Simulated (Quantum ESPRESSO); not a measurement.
Quantum ESPRESSO 7.5 runs on several systems. Levels: (1) DFT, PBE, plane waves, SSSP 1.1.2 efficiency PBE; (2) DFT, PBE, plane waves, PseudoDojo 0.5 standard norm-conserving PBE (local tails restored to the Coulomb form). Common settings: task = scf, occupations = smearing, smearing = mv, degauss = 0.02 Ry, tprnfor = true, tstress = false, diagonalization = david (default), mixing_mode = plain (default), mixing_beta = 0.7 (default), mixing_ndim = 8 (default).

One run each, counts alone.

```tsv
no.	system	kind	level	k_points	ecutwfc	ecutrho	conv_thr	-nk	cell edges (Å)	k-points computed	bands	electrons	layout	SCF iterations
1	hcp Mg, atoms displaced (Mg12), 12 atoms	metal, long cell	(1)	5×5×1	45 Ry	360 Ry	1.2e-08 Ry	8	3.2×3.2×31.3	13	16	24	8 ranks	23
2	fcc Al with 2 Cu on Al sites (Al6Cu2), unrelaxed at the host's lattice constant, 8 atoms	metal, bulk	(1)	5×5×5	45 Ry	360 Ry	8e-09 Ry	8	5.7×5.7×5.7	39	34	56	8 ranks	28
3	Fe(100) slab of 3 layers, 1x1, unrelaxed, 3 atoms, spin-polarised from a ferromagnetic start (nspin = 2, starting_magnetization 0.3 on Fe)	metal, slab or sheet, spin-polarised	(2)	5×5×1	90 Ry	360 Ry	3e-09 Ry	4	2.9×2.9×18.9, vacuum 16	6	29	48	8 ranks	20
4	W(110) slab of 3 layers, 1x1, unrelaxed, 3 atoms	metal, slab or sheet	(1)	9×9×1	45 Ry	360 Ry	3e-09 Ry	4	3.2×2.7×20.5, vacuum 16	25	25	42	8 ranks	12
5	graphene sheet, 1x1, atoms displaced, 2 atoms	group-14 elements, slab or sheet	(2)	16×16×1	82 Ry	328 Ry	2e-09 Ry	8	2.5×2.5×10.0, vacuum 10	130	8	8	8 ranks	7
6	rock-salt TiC (Ti8C8), 16 atoms	compound, bulk	(2)	3×3×3	84 Ry	336 Ry	1.6e-08 Ry	4	6.1×6.1×6.1	4	77	128	8 ranks	20
```

Changes, each made alone in every run:
A. mixing_beta: 0.7 (default) → 0.1
B. mixing_ndim: 8 (default) → 16

**Question.** For which of these systems does each change cut the SCF iterations by over a quarter (and by three or more), and for which does it raise them so?

**Answer.** 
- A helps for no system and costs for 4, 5, 6; within the bar: 1, 2, 3.
- B helps for 1 and costs for 2, 6; within the bar: 3, 4, 5.

```tsv
no.	before	A (ratio)	B (ratio)
1	23	22 (0.96)	17 (0.74)
2	28	22 (0.79)	38 (1.4)
3	20	25 (1.2)	22 (1.1)
4	12	16 (1.3)	12 (1.0)
5	7	15 (2.1)	7 (1.0)
6	20	28 (1.4)	35 (1.8)
```

Pairs with a ratio agree in their result (bars such as 1.0 meV/atom in energy, 10 meV/Å in forces (largest component), 0.020 μB/atom in absolute magnetization).
